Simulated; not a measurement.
## Response to strain in Nb

Start from Nb in the bcc (W type) structure (space group Im-3m, No. 229; a = 3.248 Å; relaxed with 0.1 eV smearing). Axes: x, y, z lie along the cube axes.

Strains are applied to the cell and any free atomic positions relax; under biaxial strain the out-of-plane vector relaxes too.

All numbers come from DFT with LDA, PAW potentials and a 420 eV plane-wave cutoff, no spin-orbit coupling.

Candidates:
(a) biaxial strain +0.50 %, plane normal [001], relaxed out of plane
(b) biaxial strain +2.00 %, plane normal [001], relaxed out of plane
(c) biaxial strain −2.00 %, plane normal [001], relaxed out of plane
(d) biaxial strain +2.50 %, plane normal [001], relaxed out of plane

Problem. Order them by out-of-plane strain, highest first.

Solution. (c) biaxial strain −2.00 %, plane normal [001], relaxed out of plane (+2.11 %), (a) biaxial strain +0.50 %, plane normal [001], relaxed out of plane (-0.54 %), (b) biaxial strain +2.00 %, plane normal [001], relaxed out of plane (-2.23 %), (d) biaxial strain +2.50 %, plane normal [001], relaxed out of plane (-2.77 %)

Whether these cells are dynamically stable was not tested. All final runs are without spin polarisation.
